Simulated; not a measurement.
Subject: the energy of the reaction between neutral defects in MgO (rock salt, Fm-3m). Reaction: cell B → cell A + 1/2 O2 (gas). A negative value means that the right-hand side lies lower.

Cell A: a supercell of 64 sites of MgO (rock salt, Fm-3m) with B on an O site (6 Mg at 2.23 Å); an odd number of electrons; spin state with PBE: net moment 3.0 μB a cell, k-point mesh 3×3×3.
```
CELL_PARAMETERS angstrom
      8.50872     0.00000     0.00000
      0.00000     8.50872     0.00000
      0.00000     0.00000     8.50872
ATOMIC_POSITIONS crystal
  Mg 0.99955 0.00000 0.00000
  Mg 0.00020 0.25020 0.25020
  Mg 0.25000 0.00000 0.24716
  Mg 0.25000 0.24716 0.00000
  O  0.25000 0.00000 0.00000
  O  0.25000 0.24681 0.24681
  O  0.99991 0.00000 0.24991
  O  0.99991 0.24991 0.00000
  Mg 0.99716 0.00000 0.50000
  Mg 0.00020 0.25020 0.74980
  Mg 0.25000 0.00000 0.75284
  Mg 0.25000 0.23756 0.50000
  O  0.25000 0.00000 0.50000
  O  0.25000 0.24681 0.75319
  O  0.99991 0.00000 0.75009
  O  0.99681 0.24681 0.50000
  Mg 0.99716 0.50000 0.00000
  Mg 0.00020 0.74980 0.25020
  Mg 0.25000 0.50000 0.23756
  Mg 0.25000 0.75284 0.00000
  O  0.25000 0.50000 0.00000
  O  0.25000 0.75319 0.24681
  O  0.99681 0.50000 0.24681
  O  0.99991 0.75009 0.00000
  Mg 0.98756 0.50000 0.50000
  Mg 0.00020 0.74980 0.74980
  Mg 0.25000 0.50000 0.76244
  Mg 0.25000 0.76244 0.50000
  B  0.25000 0.50000 0.50000
  O  0.25000 0.75319 0.75319
  O  0.99681 0.50000 0.75319
  O  0.99681 0.75319 0.50000
  Mg 0.50045 0.00000 0.00000
  Mg 0.49980 0.25020 0.25020
  Mg 0.75000 0.00000 0.24955
  Mg 0.75000 0.24955 0.00000
  O  0.75000 0.00000 0.00000
  O  0.75000 0.24991 0.24991
  O  0.50009 0.00000 0.24991
  O  0.50009 0.24991 0.00000
  Mg 0.50284 0.00000 0.50000
  Mg 0.49980 0.25020 0.74980
  Mg 0.75000 0.00000 0.75045
  Mg 0.75000 0.24716 0.50000
  O  0.75000 0.00000 0.50000
  O  0.75000 0.24991 0.75009
  O  0.50009 0.00000 0.75009
  O  0.50319 0.24681 0.50000
  Mg 0.50284 0.50000 0.00000
  Mg 0.49980 0.74980 0.25020
  Mg 0.75000 0.50000 0.24716
  Mg 0.75000 0.75045 0.00000
  O  0.75000 0.50000 0.00000
  O  0.75000 0.75009 0.24991
  O  0.50319 0.50000 0.24681
  O  0.50009 0.75009 0.00000
  Mg 0.51244 0.50000 0.50000
  Mg 0.49980 0.74980 0.74980
  Mg 0.75000 0.50000 0.75284
  Mg 0.75000 0.75284 0.50000
  O  0.75000 0.50000 0.50000
  O  0.75000 0.75009 0.75009
  O  0.50319 0.50000 0.75319
  O  0.50319 0.75319 0.50000
```

Cell B: a supercell of 64 sites of MgO (rock salt, Fm-3m) with B off the lattice sites (1 O at 1.28 Å); an odd number of electrons; spin state with PBE: net moment 1.0 μB a cell, k-point mesh 3×3×3.
```
CELL_PARAMETERS angstrom
      8.50872     0.00000     0.00000
      0.00000     8.50872     0.00000
      0.00000     0.00000     8.50872
ATOMIC_POSITIONS crystal
  Mg 0.99572 0.99607 0.99596
  Mg 0.97408 0.24586 0.24579
  Mg 0.24503 0.97850 0.23805
  Mg 0.24508 0.23826 0.97853
  O  0.24572 0.98771 0.98759
  O  0.32153 0.31369 0.31330
  O  0.99112 0.99120 0.24595
  O  0.99121 0.24608 0.99118
  Mg 0.99655 0.99825 0.49573
  Mg 0.99189 0.24775 0.74808
  Mg 0.24669 0.99238 0.74558
  Mg 0.24389 0.25001 0.51959
  O  0.24678 0.00083 0.49499
  O  0.24652 0.24701 0.74883
  O  0.99665 0.99699 0.74597
  O  0.99450 0.24879 0.50209
  Mg 0.99654 0.49586 0.99813
  Mg 0.99186 0.74817 0.24762
  Mg 0.24387 0.51974 0.24976
  Mg 0.24667 0.74570 0.99222
  O  0.24677 0.49511 0.00067
  O  0.24648 0.74891 0.24687
  O  0.99448 0.50219 0.24865
  O  0.99665 0.74610 0.99684
  Mg 0.99702 0.49976 0.49961
  Mg 0.99569 0.74743 0.74731
  Mg 0.24697 0.50209 0.74986
  Mg 0.24699 0.74997 0.50198
  O  0.24286 0.50964 0.50956
  O  0.24672 0.74805 0.74793
  O  0.99649 0.49816 0.74959
  O  0.99649 0.74971 0.49804
  Mg 0.49647 0.99544 0.99532
  Mg 0.51916 0.24163 0.24153
  Mg 0.74733 0.99224 0.24733
  Mg 0.74734 0.24744 0.99216
  O  0.74616 0.99679 0.99666
  O  0.74666 0.24724 0.24710
  O  0.49926 0.99637 0.24683
  O  0.49922 0.24694 0.99629
  Mg 0.49804 0.00022 0.49848
  Mg 0.50223 0.24797 0.74942
  Mg 0.74691 0.99636 0.74680
  Mg 0.74750 0.24836 0.50388
  O  0.74804 0.99737 0.49739
  O  0.74817 0.24758 0.74968
  O  0.49687 0.99655 0.74801
  O  0.50928 0.24477 0.51183
  Mg 0.49807 0.49863 0.00009
  Mg 0.50226 0.74955 0.24787
  Mg 0.74751 0.50399 0.24822
  Mg 0.74693 0.74694 0.99624
  O  0.74805 0.49749 0.99723
  O  0.74818 0.74977 0.24745
  O  0.50937 0.51204 0.24463
  O  0.49685 0.74812 0.99640
  Mg 0.49579 0.49565 0.49551
  Mg 0.49797 0.74717 0.74704
  Mg 0.74666 0.49901 0.74815
  Mg 0.74665 0.74829 0.49889
  O  0.74806 0.49904 0.49893
  O  0.74694 0.74777 0.74765
  O  0.49691 0.49840 0.74992
  O  0.49690 0.75003 0.49828
  B  0.22281 0.23268 0.23289
```

Reference: an isolated O2 molecule (triplet) in a box of 11 × 11 × 13 Å.

Computed with an electronic-structure code (plane waves, PAW), its PAW set soft_1, cutoff 420 eV, 500 eV for r2SCAN. The structures are at rest with PBE, within the held lattices; other levels are single points on them. HSE06 runs on coarser k-point meshes, mended by the PBE difference between the two meshes. Neutral cells; Fermi-Dirac smearing of at most 0.05 eV in the solids, energies taken to zero width. The lattices are those relaxed with PBE, so at other levels the solids can be strained, which adds to the spread. Larger cells are relaxed from a start prepared with the learned potential CHGNet, on a coarser mesh till forces fall under 0.03 eV/Å, which some starts already meet. A dispersion term (D3(BJ), or D4 for r2SCAN) was computed beside these levels and is taken off wherever the name lacks it. Space groups of crystals are read within 0.01 Å. Nuclei at rest; no vibrational terms. No structure search was made; lower ones may exist. No search over spin orders was made beyond those shown. No correction for cell size. Cell A has symmetry Pm-3m within 0.02 Å and got no random move, so less symmetric positions, which may lie lower, weren't tried.

**Question.** Give the value at the level HSE06.

**Answer.** 3.32 eV, for cell B → cell A + 1/2 O2 (gas).

**Question.** List the value at the remaining levels and say how far they part.

**Answer.** 
```json
[
 {"Functional": "r2SCAN", "value (eV)": "3.36", "less HSE06": "0.04"}
]
```

The levels shown span only 0.04 eV, too little to tell them apart.

The program is a quantum-chemistry and plane-wave code.
